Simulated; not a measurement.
**Effect of strain tensor (xx, yy, zz, yz, xz, xy) = (−1.96, −0.13, −2.17, −1.99, +0.42, +0.04) % on PbTe**

Consider PbTe in the rock salt structure (space group Fm-3m, No. 225; a = 6.4420 Å). Axes: x, y, z lie along the cube axes.

It is then changed as follows: the symmetric strain tensor [-0.0196 0.0004 0.0042; 0.0004 -0.0013 -0.0198; 0.0042 -0.0198 -0.0217]; the atoms relax in the strained cell.

Method: PBEsol/PAW, no spin-orbit coupling. Γ-centred 9×9×9 mesh, Fermi–Dirac width 0.05 eV.

```json
[
 {"quantity": "volume per atom", "base": "33.42 Å³", "changed": "32.00 Å³", "shift": "-1.42 Å³"},
 {"quantity": "space group", "base": "Fm-3m (No. 225)", "changed": "P-1 (No. 2)", "shift": "–"},
 {"quantity": "shortest interatomic distance", "base": "322.1 pm", "changed": "315.2 pm", "shift": "-6.9 pm"},
 {"quantity": "energy relative to the base (free energy F)", "base": "0 meV/atom", "changed": "+15 meV/atom", "shift": "+15 meV/atom"},
 {"quantity": "band gap", "base": "0.65 eV", "changed": "0.25 eV", "shift": "-0.40 eV"},
 {"quantity": "gap character", "base": "–", "changed": "indirect, X → R", "shift": "–"},
 {"quantity": "smallest direct gap", "base": "0.65 eV", "changed": "0.45 eV", "shift": "-0.192 eV"},
 {"quantity": "valley order (the lowest conduction-band minima on the path, energy above the VBM, named in the base's zone)", "base": "L along ⟨111⟩ 0.65 eV; a point along ⟨110⟩, about 0.6 Å⁻¹ from Γ 1.25 eV; a point along ⟨100⟩, about 0.3 Å⁻¹ from Γ 1.70 eV", "changed": "L along [1-1-1] 0.25 eV; L along [111] 0.27 eV; L along [11-1] 0.48 eV; L along [1-11] 0.52 eV", "shift": "–"},
 {"quantity": "stress (xx, yy, zz, yz, xz, xy; compression positive)", "base": "–", "changed": "(2.94, 0.37, 3.30, 0.59, -0.12, 0.00) GPa", "shift": "–"}
]
```

Cost of the whole job for the changed cell (relaxation, final SCF and bands): roughly 60 core-seconds.

With Pb and Te present, leaving out spin-orbit coupling can change the band edges. No phonon test of stability was made. A zero or small gap of PbTe under strain tensor (xx, yy, zz, yz, xz, xy) = (−1.96, −0.13, −2.17, −1.99, +0.42, +0.04) % can be the functional's error rather than a property of the material. k-point labels follow each cell's own Brillouin zone.
